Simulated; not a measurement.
**Effect of isotropic strain −2.00 % on BAs**

The reference is BAs in the zinc blende structure (space group F-43m, No. 216; a = 4.732 Å).

It is then changed as follows: every lattice vector is shortened by 2.00 %, atoms relaxed at fixed cell.

The values are results of LDA, spin-orbit coupling left out, not measurements. k-mesh 12×12×12 (Γ-centred); smearing 0.05 eV (Fermi–Dirac).

* **Volume per atom**: 12.47 Å³ (base 13.25 Å³)
* **Space group**: F-43m (No. 216) (base F-43m (No. 216))
* **Shortest interatomic distance**: 3.795 bohr (base 3.872 bohr)
* **Energy relative to the base (free energy F)**: +23 meV/atom
* **Pressure**: 10.07 GPa (base 0.00 GPa)
* **Band gap**: 1.05 eV (base 1.11 eV)
* **Smallest direct gap**: 3.37 eV (base 3.29 eV)
* **Width of the top valence band**: 5.74 eV (base 5.37 eV)
* **Electron mass**: 0.21 mₑ across the line from Γ to the band edge (base 0.22 mₑ)
* **Hole mass (degenerate bands, along [100])**: 0.22, 0.22, 0.26 mₑ (at Γ) (base 0.23, 0.23, 0.24 mₑ (at Γ))

Final structure:

```
CELL_PARAMETERS angstrom
      0.00000     2.31877     2.31877
      2.31877     0.00000     2.31877
      2.31877     2.31877     0.00000
ATOMIC_POSITIONS crystal
  B  0.00000 0.00000 0.00000
  As 0.25000 0.25000 0.25000
```

Cost of the whole job for the changed cell (relaxation, final SCF and bands): around 7 core-seconds (rough).

Masses are band curvatures over ±0.01 Å⁻¹ around the edge. No phonon test of stability was made.
